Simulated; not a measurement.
Start of a relaxation of (Al,Si)(P,Si) alloy cell AlPSi2 (zinc blende start), prepared with a machine-learned potential:

```yaml
crystal:
  lattice:
    - [-5.52519, 5.51482, 5.51687]
    - [5.52708, -5.51698, 5.52092]
    - [5.52619, 5.51798, -5.51903]
  atoms:
    - { symbol: Si, position: [0.00037, 0.24539, 0.74609] }
    - { symbol: Si, position: [0.99698, 0.49934, 0.50366] }
    - { symbol: Al, position: [0.00161, 0.76243, 0.25881] }
    - { symbol: Si, position: [0.24889, 0.99617, 0.74792] }
    - { symbol: Si, position: [0.00243, 0.99447, 0.98893] }
    - { symbol: Al, position: [0.24463, 0.24539, 0.50076] }
    - { symbol: Al, position: [0.25386, 0.50043, 0.24723] }
    - { symbol: Si, position: [0.50105, 0.75480, 0.74086] }
    - { symbol: Al, position: [0.24291, 0.74684, 0.99757] }
    - { symbol: Si, position: [0.50203, 0.00042, 0.50671] }
    - { symbol: Si, position: [0.50070, 0.24832, 0.25266] }
    - { symbol: Al, position: [0.75504, 0.50483, 0.74631] }
    - { symbol: Al, position: [0.49619, 0.50282, 0.00468] }
    - { symbol: Si, position: [0.75178, 0.75181, 0.50340] }
    - { symbol: Al, position: [0.75510, 0.00138, 0.25565] }
    - { symbol: Al, position: [0.75043, 0.24805, 0.00135] }
    - { symbol: P, position: [0.23581, 0.48968, 0.98743] }
    - { symbol: Si, position: [0.24930, 0.74736, 0.73879] }
    - { symbol: P, position: [0.25907, 0.00180, 0.51113] }
    - { symbol: Si, position: [0.48982, 0.24114, 0.00213] }
    - { symbol: Si, position: [0.24825, 0.23746, 0.23963] }
    - { symbol: Si, position: [0.50031, 0.51486, 0.75023] }
    - { symbol: P, position: [0.50701, 0.75570, 0.49938] }
    - { symbol: Si, position: [0.75438, 0.98818, 0.98955] }
    - { symbol: Si, position: [0.49929, 0.00557, 0.26218] }
    - { symbol: Si, position: [0.75424, 0.24497, 0.74415] }
    - { symbol: P, position: [0.74858, 0.50105, 0.49081] }
    - { symbol: P, position: [0.99806, 0.75892, 0.00238] }
    - { symbol: P, position: [0.74788, 0.75075, 0.26282] }
    - { symbol: P, position: [0.00148, 0.99724, 0.74278] }
    - { symbol: P, position: [0.00040, 0.25749, 0.51104] }
    - { symbol: Si, position: [0.00212, 0.50495, 0.26299] }
```

Computed with PBE (plane waves to 420 eV, PAW). No spin–orbit coupling. Its k-point mesh 3×3×3, Fermi–Dirac width 0.01 eV.

Held fixed: nothing of the cell; free forces relaxed under 0.03 eV/Å.

Task: What does it relax into, and how much energy is released?

Result: The energy falls by 0.420 eV, and the end has space group P1.

```yaml
crystal:
  lattice:
    - [-5.54040, 5.50423, 5.48543]
    - [5.53940, -5.51622, 5.49639]
    - [5.53776, 5.51357, -5.49741]
  atoms:
    - { symbol: Si, position: [0.99610, 0.25057, 0.74681] }
    - { symbol: Si, position: [0.99991, 0.50204, 0.49744] }
    - { symbol: Al, position: [0.00164, 0.75354, 0.25751] }
    - { symbol: Si, position: [0.25385, 0.99768, 0.75088] }
    - { symbol: Si, position: [0.00290, 0.99502, 0.99615] }
    - { symbol: Al, position: [0.25230, 0.25227, 0.50304] }
    - { symbol: Al, position: [0.24468, 0.49296, 0.24462] }
    - { symbol: Si, position: [0.50160, 0.75039, 0.74421] }
    - { symbol: Al, position: [0.24593, 0.75026, 0.99898] }
    - { symbol: Si, position: [0.50638, 0.00452, 0.50651] }
    - { symbol: Si, position: [0.49633, 0.24351, 0.24795] }
    - { symbol: Al, position: [0.74989, 0.50477, 0.74843] }
    - { symbol: Al, position: [0.49412, 0.50254, 0.99991] }
    - { symbol: Si, position: [0.75214, 0.75163, 0.49801] }
    - { symbol: Al, position: [0.75124, 0.00262, 0.25477] }
    - { symbol: Al, position: [0.74992, 0.24379, 0.00015] }
    - { symbol: P, position: [0.23557, 0.49247, 0.99044] }
    - { symbol: Si, position: [0.24869, 0.74758, 0.74351] }
    - { symbol: P, position: [0.25915, 0.00326, 0.51240] }
    - { symbol: Si, position: [0.49550, 0.24729, 0.00161] }
    - { symbol: Si, position: [0.24970, 0.24158, 0.24425] }
    - { symbol: Si, position: [0.50002, 0.50940, 0.74946] }
    - { symbol: P, position: [0.50636, 0.75329, 0.49934] }
    - { symbol: Si, position: [0.75347, 0.99054, 0.99243] }
    - { symbol: Si, position: [0.49904, 0.00187, 0.25933] }
    - { symbol: Si, position: [0.75237, 0.24934, 0.74974] }
    - { symbol: P, position: [0.74942, 0.50208, 0.49364] }
    - { symbol: P, position: [0.99930, 0.75514, 0.99955] }
    - { symbol: P, position: [0.75057, 0.75608, 0.26328] }
    - { symbol: P, position: [0.00277, 0.99577, 0.74283] }
    - { symbol: P, position: [0.00111, 0.25710, 0.50865] }
    - { symbol: Si, position: [0.99802, 0.49912, 0.25416] }
```
